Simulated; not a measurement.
**MoSe2, alloy series**

Take MoSe2 in the 2H-MoS2 type structure (space group P6_3/mmc, No. 194; a = 3.305 Å, c = 13.091 Å; layered, stacked along the Cartesian z axis) as the base.

The other end (x = 1) is MoS2 (space group P6_3/mmc, No. 194; layered, stacked along the Cartesian z axis): 18.07 Å³/atom, gap 1.01 eV.

S replaces a fraction x of Se; each row is one arrangement (x, atoms in the cell, starting space group or random), fully relaxed.

All numbers come from r2SCAN+rVV10, PAW, 500 eV (no spin-orbit coupling), earlier PAW set.

| S fraction x | volume per atom (Å³/atom) |
|---|---|
| 0 | 20.639 |
| 0.25 (Pmm2, 12 atoms) | 20.007 |
| 0.375 (P3m1, 12 atoms) | ? |
| 0.5 (Pm, 12 atoms) | 19.371 |
| 0.625 (Pm, 12 atoms) | 19.016 |
| 1 | 18.073 |

Q: Fit V(x) = (1 − x) V(0) + x V(1) − b x(1 − x) with the ends held (b = 0 is Vegard's rule) to the rows shown and predict the withheld row.

A: Least squares on the printed values gives b = -0.01 Å³/atom, against 19.677 Å³/atom from the straight line alone (largest residual 0.021 Å³/atom); this predicts 19.678 Å³/atom, and the run gives 19.643 Å³/atom, 0.035 lower.

These are small ordered cells, not random alloys; other orderings at the same x differ. Stability against distortions was not tested.
